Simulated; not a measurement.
GaSe (P-6m2, No. 187), treated with r²SCAN+rVV10 (plane waves, PAW).

Numerical settings: plane-wave cutoff 500 eV, 12×12×4 k mesh (along the axes of the cell as run), Fermi–Dirac smearing 0.05 eV, scalar-relativistic PAW data made under PBE.

Computed at the level's own relaxed cell.

Estimate the volume per atom, lattice parameter a, lattice parameter c and band gap that the calculation returns.


* **volume per atom**: 24.53 Å³/atom
* **lattice parameter a**: 3.755 Å
* **lattice parameter c**: 16.067 Å
* **band gap**: 1.43 eV (on the SCF k mesh)

Spin–orbit coupling is not included.

The computed numbers hold no vibrational or temperature effects.
